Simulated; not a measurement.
The parent structure is CdSe in the zinc blende structure (space group F-43m, No. 216; a = 6.0818 Å). Axes: x, y, z lie along the cube axes.

Method: PBEsol, PAW, 420 eV (scalar-relativistic without spin-orbit coupling).

One thing is altered: tensile biaxial strain of 4.23 % in the plane normal to [001], as in epitaxy on a mismatched substrate; the out-of-plane cell vector and the atoms relax.

How does this affect the energy relative to the base?

The energy increases by 12 meV/atom.

Estimate the effect on the ratio −ε⊥/ε∥.

The ratio −ε⊥/ε∥ amounts to 1.52.

No phonon test of stability was made.
